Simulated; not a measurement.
The structure below was relaxed with DFT with PBE, PAW potentials and a 420 eV plane-wave cutoff, no spin-orbit coupling.

```yaml
crystal:
  lattice:
    - [2.19783, 1.26892, 14.36744]
    - [-2.19783, 1.26892, 14.36744]
    - [0.00000, -2.53783, 14.36744]
  atoms:
    - { symbol: Sn, position: [0.03346, 0.03346, 0.03346] }
    - { symbol: Sn, position: [0.78352, 0.78352, 0.78352] }
    - { symbol: Ge, position: [0.52897, 0.52897, 0.52897] }
    - { symbol: Ge, position: [0.27893, 0.27893, 0.27893] }
    - { symbol: Sn, position: [0.96654, 0.96654, 0.96654] }
    - { symbol: Ge, position: [0.72107, 0.72107, 0.72107] }
    - { symbol: Ge, position: [0.47103, 0.47103, 0.47103] }
    - { symbol: Sn, position: [0.21648, 0.21648, 0.21648] }
```

**Question.** Find the space group and the Wyckoff positions.

**Answer.** Space group R-3m, hexagonal axes (No. 166); a = 4.3957 Å, b = 4.3957 Å, c = 43.1023 Å, α = 90.00°, β = 90.00°, γ = 120.00°

```json
[
 {"atom": "Sn", "site": "6c", "symmetry": "3m", "x": "0.0000", "y": "0.0000", "z": "0.0335"},
 {"atom": "Sn", "site": "6c", "symmetry": "3m", "x": "0.0000", "y": "0.0000", "z": "0.2165"},
 {"atom": "Ge", "site": "6c", "symmetry": "3m", "x": "0.0000", "y": "0.0000", "z": "0.4710"},
 {"atom": "Ge", "site": "6c", "symmetry": "3m", "x": "0.0000", "y": "0.0000", "z": "0.2789"}
]
```

**Question.** Describe the coordination.

**Answer.** The crystal has 24 atoms in its conventional cell. Lattice parameters: a = 4.396 Å, b = 4.396 Å, c = 43.102 Å, α = 90.00°, β = 90.00°, γ = 120.00°. Sn1 is coordinated by 3 Ge at 2.694 Å and 1 Sn at 2.884 Å (tetrahedral). Sn2 is coordinated by 4 Ge at 2.692 Å (tetrahedral). Ge1 has 1 Ge at 2.498 Å and 3 Sn at 2.692 Å (tetrahedral). Ge2 is surrounded by 1 Sn at 2.692 Å and 3 Sn at 2.694 Å (tetrahedral). (Neighbours: up to the widest gap in distance over summed covalent radii, below 1.35, at either atom; cation-cation and far metal-metal contacts left out.)

Each cell is one ordered arrangement of few atoms, which overstates ordering effects compared with a random alloy. Stability against distortions was not tested. The final runs are not spin-polarised. The cell was made from Sn by this change: x(Ge) = 0.5, 8 atoms, R-3m.
